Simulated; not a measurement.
Take ZnSe in the zinc blende structure (space group F-43m, No. 216; a = 5.6335 Å) as the base.

The other end (x = 1) is CdSe in the zinc blende structure (space group F-43m, No. 216): 28.12 Å³/atom, gap 0.48 eV.

Level of theory: PBEsol (PAW; 420 eV plane waves; without spin-orbit coupling).

Before the change:

The valence-band top at Γ comes out as 0.00, 0.00, 0.00 eV and the shortest interatomic distance comes out as 4.610 bohr.

Modification: a fraction x = 0.75 of the Zn sites is given to Cd, ordered in a cell of 8 atoms (starting symmetry R3m) and fully relaxed.

Tabulated Pauling electronegativity and covalent radius: Zn 1.65, 1.22 Å; Cd 1.69, 1.44 Å.

Starting cell:

```
CELL_PARAMETERS angstrom
     -2.98800     0.00000    -2.98800
     -2.98800     2.98800     0.00000
      5.97600     8.96399    -8.96399
ATOMIC_POSITIONS crystal
  Se 0.93750 0.93750 0.18750
  Se 0.18750 0.18750 0.43750
  Se 0.43750 0.43750 0.68750
  Se 0.68750 0.68750 0.93750
  Zn 0.00000 0.00000 0.00000
  Cd 0.25000 0.25000 0.25000
  Cd 0.50000 0.50000 0.50000
  Cd 0.75000 0.75000 0.75000
```

### Question
What does the calculation give for the valence-band top at Γ and shortest interatomic distance after the change?

### Answer
The valence-band top at Γ (three highest levels, from the VBM) goes from 0.00, 0.00, 0.00 eV to 0.00, 0.00, -0.13 eV; the shortest interatomic distance drops by 0.004 bohr to 4.606 bohr.

These are small ordered cells, not random alloys; other orderings at the same x differ. Whether these cells are dynamically stable was not tested.
